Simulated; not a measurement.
Results of PBEsol (PAW) for LaNbO4 (I4₁/a, No. 88, 12 atoms in the cell; start COD 1536266; the formula has other measured phases).

Numerical settings: plane-wave cutoff 520 eV, 10×10×10 k mesh, Fermi–Dirac smearing 0.01 eV, no spin polarisation, scalar-relativistic PAW data made under PBE.

Cell (measured lattice):

```
LaNbO4
1.0
   -2.70005     2.70005     5.83305
    2.70005    -2.70005     5.83305
    2.70005     2.70005    -5.83305
La Nb O
2 2 8
Direct
  0.25000   0.75000   0.50000
  0.50000   0.50000   0.00000
  0.75000   0.25000   0.50000
  0.00000   0.00000   0.00000
  0.15910   0.75510   0.08420
  0.82490   0.40910   0.90400
  0.67090   0.07490   0.91580
  0.50510   0.92090   0.09600
  0.59090   0.49490   0.41580
  0.92510   0.84090   0.59600
  0.07910   0.17510   0.58420
  0.24490   0.32910   0.40400
```

Q: Predict the band gap, smallest direct gap on the k points sampled and Γ–Γ gap.

A: 
- band gap = 4.20 eV
- smallest direct gap on the k points sampled = 4.28 eV
- Γ–Γ gap = 4.53 eV

Note: the file's cell can be that of a phase stable at another temperature; cell and atoms aren't relaxed at this level (pressure -1.9 GPa).

Spin–orbit coupling is not included.

Cost on a shared machine: very roughly 4 core-minutes.
